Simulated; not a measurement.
```
CELL_PARAMETERS angstrom
      3.87341     0.00000     0.00000
     -1.93670     3.35447     0.00000
      0.00000     0.00000    29.46000
ATOMIC_POSITIONS crystal
  S  0.66667 0.33333 0.30000
  In 0.33333 0.66667 0.34054
  In 0.33333 0.66667 0.43550
  S  0.66667 0.33333 0.47601
  Se 0.66667 0.33333 0.59638
  Zr 0.00000 0.00000 0.64845
  Se 0.33333 0.66667 0.70075
```

Levels used, each named beside its values: PBE+D3(BJ) (plane waves to 420 eV, PAW); PBE+D3(BJ) with spin-orbit coupling (plane waves to 420 eV, PAW); HSE06 (plane waves to 420 eV, PAW). Geometries and values that name no level are of the first. Values not marked SOC have no spin–orbit coupling; PBE gaps are too small against experiment. Its k-point mesh 9×9×1, Fermi–Dirac width 0.01 eV. HSE06 ran on meshes of its own (9×9×1); its edges and gaps are taken over the mesh and over extra points off it, mostly where PBE has its edges. A dipole correction is on.

Q: Name the layers and their stacking, and give its binding, gap and band alignment.

A: ZrSe2 (1×1) on InS (1×1), started at parallel, no shift (ZrSe2 octahedral (1T); facing Se atop S, which symmetry holds and which is mostly a maximum against sliding; InS a predicted or substrate-bound sheet, here free; layers strained to one cell).
* **step of the vacuum level across the stack (top less bottom)**: +0.09 eV
* **in-plane strain of ZrSe2 against the same sheet relaxed alone**: +3.2 %
* **interaction energy of the frozen layers**: -13.7 meV/Å²
* **interaction energy without the D3 term at this geometry**: +2.2 meV/Å²
* **PBE gap over the mesh and listed points off it**: 0.76 eV, indirect (lowest direct gap 1.19 eV)
* **valence and conduction edges under the vacuum level of the lower face**: 5.73 and 4.98 eV
* **HSE06 gap at the same geometry**: 1.45 eV
* **PBE+SOC gap at the same geometry**: 0.60 eV
* **valence and conduction offsets, upper less lower, from the shift of the potential inside the sheets**: +0.70 and -0.41 eV
* **pair of offsets from the separate layers' vacuum levels**: +0.61 and -0.49 eV
* **alignment**: type I (straddling)
